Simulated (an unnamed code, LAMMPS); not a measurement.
Amorphous Si, 512 atoms, melt quenched at 10 K/ps, density 0.99 of the crystal's. Cell 21.95 × 21.95 × 21.95 Å, Si512, 512 atoms. Prepared with LAMMPS with Tersoff's 1989 multicomponent potential (SiCGe.tersoff): melt at 4000 K, cooled from 2800 to 500 K at 10 K/ps at fixed volume, minimised. 

Basis: localised support functions (accuracy medium) on a full density matrix. k-points: zone centre alone; occupations: Fermi-Dirac, 0.030 eV; spin polarisation not allowed. Spin-orbit coupling is left out.

Geometry partly relaxed: the largest remaining force component is 0.233 eV/Å.

What is the computed energy, gap and bonding (PBE, support functions at accuracy medium on the grid of 420 eV (unnamed code))?


- energy over the perfect crystal(s), per atom: 0.216 eV/atom
- electronic character of the cell: no gap resolved at this smearing
- coordination (neighbours within 2.818 Å): 1.2 % 3-fold, 91.8 % 4-fold, 7.0 % 5-fold
- Si-Si bonds, mean ± spread: 2.401 ± 0.065 Å
- bond angles, mean ± spread: 108.6° ± 13.8°
- pressure: -1.05 GPa
